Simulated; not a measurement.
Base system: ZnS in the wurtzite structure (space group P6_3mc, No. 186).

```
ZnS
1.0
    3.84514     0.00000     0.00000
   -1.92257     3.32999     0.00000
    0.00000     0.00000     6.30573
Zn S
2 2
Cartesian
  1.92257   1.11000   6.30480
  0.00000   2.21999   3.15193
  1.92257   1.11000   3.94327
  0.00000   2.21999   0.79041
```

Cartesian axes are those of the cell as printed.

Level of theory: PBE, no spin-orbit coupling, earlier PAW set.

Strains are applied to the cell and any free atomic positions relax; under biaxial strain the out-of-plane vector relaxes too.

One change was made to it. Results:

```tsv
quantity	base	after
band gap	2.07 eV	1.89 eV
valence-band top at Γ (three highest levels, from the VBM)	0.00, 0.00, -0.07 eV	0.00, -0.07, -0.13 eV
```

**Question.** Which of these changes matches the shifts?
(A) biaxial strain −0.57 %, plane normal [001], relaxed out of plane
(B) uniaxial strain ε_yy = +0.88 %
(C) isotropic strain −2.37 %
(D) uniaxial strain ε_xx = −0.94 %
(E) uniaxial strain ε_yy = +3.33 %

**Answer.** E, uniaxial strain ε_yy = +3.33 %. For comparison, the band gap in the other runs: uniaxial strain ε_xx = −0.94 % gives 2.08 eV; isotropic strain −2.37 % gives 2.40 eV; uniaxial strain ε_yy = +0.88 % gives 2.03 eV; biaxial strain −0.57 %, plane normal [001], relaxed out of plane gives 2.08 eV.

Stability against distortions was not tested.
